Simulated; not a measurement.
## Defect calculation: O interstitial started as a split pair with O in rutile GeO2

Computed with PBE, PAW (plane waves to 420 eV). A 2×2×3 supercell of 72 sites was used; the energies come from a 2×2×2 shifted sampling of its zone. Site at the start: split with O. A cell of this size leaves errors of a few tenths of an eV.  Spin–orbit coupling is left out. Each state is the lowest found from its start.

The name describes the start; the neighbours show where the added atom ended.

```
charge         moment (μB)  largest move off a lattice site (Å)       neighbours of the added atom at the end (Å)  above the lowest spin state (eV)
------  ------------------  -----------------------------------  ------------------------------------------------  --------------------------------
+1                     1.0                                 0.31  O 1.35, Ge 1.83, O 2.16, O 2.32, O 2.38, Ge 2.46                              0.00
0                      0.0                                 0.25                           O 1.45, Ge 1.79, O 2.17                              0.00
0       not spin-polarised                                 0.25                           O 1.45, Ge 1.79, O 2.17                              0.00
−1†               quenched                                 0.24                           O 1.45, Ge 1.79, O 2.18                              0.00
−2      not spin-polarised                                 0.24                           O 1.45, Ge 1.80, O 2.19                              0.00
```

† Not settled in this cell, so no level is given: charge −1: a level filled in part.

At charges −1 and −2 the O–O bond stays as long as in the neutral defect. Electrons in its antibonding level would break it, so the added ones sit in the host's conduction band, and neither row shows a true charge state of the defect.

Starting moments that weren't kept: charge 0 began with 2 μB and ended with 0.0; charge −1 began with 1 μB and ended with 0.0.

No other site or start that was run ended lower by more than 0.1 eV.
